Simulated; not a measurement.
The reference is CdGeAs$_{2}$ in the chalcopyrite structure (space group I-42d, No. 122; a = 6.0477 Å, c = 11.4884 Å). Axes: x, y, z lie along a, b, c of the conventional cell.

All numbers come from DFT with PBE, PAW potentials and a 420 eV plane-wave cutoff, no spin-orbit coupling.

For the base:

* **Shortest interatomic distance**: 2.484 Å

Modification: uniaxial strain ε_xx = +1.50 %, all other strain components held at zero; the atoms relax in the strained cell.

Q: Estimate the effect on the stress.

A: The stress (xx, yy, zz, yz, xz, xy; compression positive) amounts to (-1.17, -0.57, -0.58, 0.00, 0.00, 0.00) GPa.

Q: Predict the new energy relative to the base.

A: The energy increases by 1.5 meV/atom.

Q: Estimate the effect on the shortest interatomic distance.

A: The shortest interatomic distance rises by 0.009 Å (2.484 Å → 2.493 Å).

Stability against distortions was not tested.
